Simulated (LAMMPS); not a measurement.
Liquid Si at 2190 K and zero pressure, started from the melt, with several potentials, in cells of their own sizes.

Interatomic potentials used:
- MEAM library.meam-Si: classical MD, pair style meam, file library.meam (library.meam-Si) (LAMMPS); Baskes, Phys Rev B, 46, 2727-2742 (1992)
- Si.tersoff.mod: classical MD, pair style tersoff/mod, file Si.tersoff.mod (LAMMPS); Kumagai, Izumi, Hara and Sakai, Comp Mat Sci, 39, 457 (2007)
- SiCGe.tersoff-Si(D)-Ge: classical MD, pair style tersoff, file SiCGe.tersoff (SiCGe.tersoff-Si(D)-Ge) (LAMMPS); Tersoff, Phys Rev B, 39, 5566 (1989)
- SiC_Erhart-Albe.tersoff: classical MD, pair style tersoff, file SiC_Erhart-Albe.tersoff (LAMMPS); Erhart and Albe, Phys Rev B, 71, 035211 (2005)

| potential | state | volume | first peak of g(r) | coordination number | self-diffusion coefficient of Si (not corrected for cell size) | mean frequency of the velocity spectrum (diffusive part included) | rough cost (ms per atom and simulated ps) |
|---|---|---|---|---|---|---|---|
| MEAM library.meam-Si | liquid | 20.806 ± 0.009 Å³/atom | 2.64 Å, height 2.3 | 7.23 (counted to 3.34 Å) | (7.16 ± 0.05) × 10^-5 cm²/s | 9.5 THz | 1 to 3 |
| Si.tersoff.mod | liquid | 18.23 ± 0.01 Å³/atom | 2.43 Å, height 2.3 | 6.27 (counted to 3.10 Å) | (1.678 ± 0.003) × 10^-4 cm²/s | 7.7 THz | 10 to 30 |
| SiCGe.tersoff-Si(D)-Ge | liquid | 20.69 ± 0.03 Å³/atom | 2.40 Å, height 2.9 | 4.24 (counted to 2.90 Å) | (4.5 ± 0.1) × 10^-6 cm²/s | 10.5 THz | 3 to 10 |
| SiC_Erhart-Albe.tersoff | liquid | 20.38 ± 0.02 Å³/atom | 2.41 Å, height 2.9 | 4.36 (counted to 2.90 Å) | (1.79 ± 0.04) × 10^-5 cm²/s | 10.3 THz | 1 to 3 |

Costs are rough: whole-run CPU time with set-up and analysis, from shared machines, in bands a factor of about three wide.

Caution: the potential MEAM library.meam-Si is a first-neighbour MEAM set with a 4 Å cutoff, used here without a parameter file and away from the static properties it was fitted to.

Caution (rows MEAM library.meam-Si; SiCGe.tersoff-Si(D)-Ge): a run this short can hold a crystal over, or a liquid under, the potential's own melting point, which these runs don't give.

Caution (row SiCGe.tersoff-Si(D)-Ge): enthalpy drifts during the constant-pressure average: a transition or slow ageing; fluctuation values are void.

Caution (row SiC_Erhart-Albe.tersoff): this liquid lies under the melting point of about 2580 K that SiC_Erhart-Albe.tersoff gives, so it is undercooled.

States go by the mean squared displacement: a species diffuses where it passes 1.5 Å², still rises and gives D over 1e-6 cm²/s; a crystal has left its structure where atoms lie 0.35 Å off their sites on average or a cubic box changes its shape by 3 %, or the axial ratios of another lie 8 % off the starting cell's, which the potential's own relaxation can also do.

Errors of D are the spread over four groups of atoms in one short run; a floor of about 5 %, a picked value, is safer.

Errors shown are sampling errors alone.
